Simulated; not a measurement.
Take CdS in the zinc blende structure (space group F-43m, No. 216; a = 5.927 Å) as the base. Axes: x, y, z lie along the cube axes.

Method: PBE, PAW, cutoff 420 eV, without spin-orbit coupling.

Base values:

The band gap is 1.04 eV. The pressure is 0.0 kbar and the valence-band top at Γ is 0.00, 0.00, 0.00 eV.

The change: uniaxial strain ε_zz = −3.00 %, all other strain components held at zero, atoms relaxed at fixed cell.

Question: Estimate the effect on the band gap.

Answer: The band gap is nearly the same (1.04 eV against 1.05 eV).

Question: How does this affect the pressure?

Answer: The pressure (mean of the normal stresses, compression positive) goes from zero to 17.2 kbar.

Question: Predict the new valence-band top at Γ.

Answer: The valence-band top at Γ (three highest levels, from the VBM) goes from 0.00, 0.00, 0.00 eV to 0.00, -0.09, -0.09 eV.

Whether these cells are dynamically stable was not tested.
